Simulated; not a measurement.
The parent structure is Hf in the hcp (Mg type) structure (space group P6_3/mmc, No. 194; a = 3.2040 Å, c = 5.0726 Å; relaxed with 0.1 eV smearing). Axes: x lies along a and z along c of the hexagonal cell.

All numbers come from PBE/PAW, scalar-relativistic without spin-orbit coupling.

For the base:

- Shortest interatomic distance: 313.9 pm

Modification: biaxial strain −2.50 %, plane normal [001], relaxed out of plane (Cartesian); in-plane vectors clamped, the third vector and the atoms free.

Task: How does this affect the out-of-plane strain and shortest interatomic distance?

Result: The out-of-plane strain comes out as +1.82 %; the shortest interatomic distance drops by 1.5 pm, from 313.9 pm to 312.4 pm.

No phonon test of stability was made. All final runs are without spin polarisation.
